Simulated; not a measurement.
What biaxial strain −1.50 %, plane normal [001], relaxed out of plane does to HgTe

Start from HgTe in the zinc blende structure (space group F-43m, No. 216; a = 6.573 Å). Axes: x, y, z lie along the cube axes.

Modification: compressive biaxial strain of 1.50 % in the plane normal to [001], as in epitaxy on a mismatched substrate; the out-of-plane cell vector and the atoms relax.

Calculations: DFT with r2SCAN, PAW potentials and a 500 eV plane-wave cutoff, spin-orbit coupling left out. Settings: 12×12×12 k-points, 0.05 eV Fermi–Dirac smearing.

The volume per atom falls by 0.35 Å³ (35.49 Å³ → 35.14 Å³) and the space group goes from F-43m (No. 216) to I-4m2 (No. 119). The shortest interatomic distance shrinks by 0.016 bohr to 5.362 bohr and the energy goes up by 1.9 meV/atom. The band gap stays zero and the out-of-plane strain is +2.05 % (rough). The mean in-plane stress (compression positive) comes out as +0.6 GPa (rough).

Final structure (turned so that z lies along the plane normal):

```yaml
crystal:
  lattice:
    - [4.57795, 0.00000, 0.00000]
    - [0.00000, 4.57795, 0.00000]
    - [2.28897, -2.28897, 3.35384]
  atoms:
    - { symbol: Hg, position: [0.00000, 0.00000, 0.00000] }
    - { symbol: Te, position: [0.75000, 0.75000, 0.50000] }
```

Without a gap, meshes like the base's 12×12×12 leave anisotropic stresses uncertain by several tenths of a GPa, and small strain energies with them. Spin-orbit coupling, missing from the scalar runs, can matter with Hg and Te. Stability against distortions was not tested. All final runs are without spin polarisation. The zero gap of unstrained HgTe is a property of the material: it is a semimetal with an inverted band order.
